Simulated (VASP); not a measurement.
PbF2: stress against strain

PbF2 (fluorite, Fm-3m, 17.071 Å³/atom and stress up to 0.08 GPa in the relaxed cell, cube axes along x, y and z) under an equal strain ε along x and y, with z held. PBEsol in VASP (plane waves, PAW), 600 eV, 10×10×10 Γ-centred mesh, Gaussian smearing 0.05 eV; ions are relaxed, or left where forces stay under 0.02 eV/Å, within the symmetry of each cell. Stress is positive for a compressed cell.

Here s stands for strain and y for stress xx.

```
strain (%)  stress xx (GPa)
----------  ---------------
-1.50                  2.68
-1.00                  1.72
-0.50                  0.80
0.00                  -0.08
0.50                  -0.92
1.00                  -1.73
3.00                      ?
```

Taking a straight line for y over the 6 complete rows: Means: s -0.25000, y 0.412. About the means, the sum of products is -7.7125 and the sum of squares of s is 4.3750; the slope is their ratio. Least squares gives y = -0.029 - 1.7629·s. Residuals (row less fit): 0.065, -0.014, -0.052, -0.051, -0.010, 0.062; standard error 0.058 (degrees of freedom: 4). The slope gives the elastic constants C11 + C12 = 176 ± 3 GPa (± standard error of the fit; the rows centre on -0.25 % strain, so curvature makes this a little stiffer than the slope at zero strain).

What does the fit predict for y at s = 3.00, and how far is the calculated value from it?

y = -0.029 - 1.7629 × 3.0 = -5.318 GPa. The calculation gives -4.60 GPa, 0.718 GPa above the prediction (9.9 % of the range of y in the table). The row lies outside the fitted rows, so this is an extrapolation. From the scatter of the fitted rows alone, a prediction at this place has a standard error of 0.111 GPa, so the miss is 6.5 times that.

A polynomial of degree 2 through the 11 other runs of the series gives -4.58 there, so most of the miss is curvature that the fit leaves out. Spin-orbit coupling is left out, which can shift these values for the heavy elements here. PbF2 is here the β form. Rows are the converged runs of the series near zero and its far end, less any whose ions stayed unrelaxed beside relaxed ones; series whose fitted rows scatter by over a few per cent of the range, as at a crossing or softening among them, aren't shown in this form. Most that stay on the fit to the last digits aren't either.
